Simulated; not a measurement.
Os, response to strain

The parent structure is Os in the hcp (Mg type) structure (space group P6_3/mmc, No. 194; a = 2.754 Å, c = 4.347 Å; relaxed with 0.1 eV smearing). Axes: x lies along a and z along c of the hexagonal cell.

Strains are applied to the cell and any free atomic positions relax; under biaxial strain the out-of-plane vector relaxes too.

Calculations: PBE (plane waves to 420 eV, PAW, no SOC).

Candidates:
(a) biaxial strain +0.50 %, plane normal [001], relaxed out of plane
(b) biaxial strain −0.50 %, plane normal [001], relaxed out of plane
(c) biaxial strain +3.00 %, plane normal [001], relaxed out of plane
(d) biaxial strain +2.00 %, plane normal [001], relaxed out of plane

Q: Order them by out-of-plane strain, highest first.

A: (b) biaxial strain −0.50 %, plane normal [001], relaxed out of plane (+0.27 %), (a) biaxial strain +0.50 %, plane normal [001], relaxed out of plane (-0.27 %), (d) biaxial strain +2.00 %, plane normal [001], relaxed out of plane (-1.07 %), (c) biaxial strain +3.00 %, plane normal [001], relaxed out of plane (-1.62 %)

Stability against distortions was not tested. The final runs are not spin-polarised.

The program is a first-principles code.
